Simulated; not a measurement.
## Effect of x(Cd) = 0.625, 8 atoms, R3m on Ge

Take Ge in the diamond structure (space group Fd-3m, No. 227; a = 5.762 Å) as the base.

The other end (x = 1) is Cd in the diamond structure (space group Fd-3m, No. 227; a hypothetical phase, not in the database extracts checked): 37.48 Å³/atom, gap zero; this end may not be an ambient phase.

Now apply this change: a fraction x = 0.625 of the Ge sites is given to Cd, ordered in a cell of 8 atoms (starting symmetry R3m) and fully relaxed.

Method: DFT with PBE, PAW potentials and a 420 eV plane-wave cutoff, no spin-orbit coupling. k-mesh 12×12×12 (Γ-centred); smearing 0.05 eV (Fermi–Dirac), for the changed cell.

The volume per atom grows by 0.49 Å³ (23.91 Å³ → 24.40 Å³) and the band gap remains zero. The mixing energy comes out as 0.00 eV/atom (to 0.01 eV only: unlike meshes or grids) (against an end that may be hypothetical) and the deviation of the volume from the linear (Vegard-type) interpolation is -24.7 %.

Cost of the whole job for the changed cell (relaxation, final SCF and bands): around 50 core-minutes (rough).

Each cell is one ordered arrangement of few atoms, which overstates ordering effects compared with a random alloy. Whether these cells are dynamically stable was not tested. The final runs are not spin-polarised. Under x(Cd) = 0.625, 8 atoms, R3m the cell changed shape so far that it is another structure. The zero or small gap of Ge can change with the level of theory.
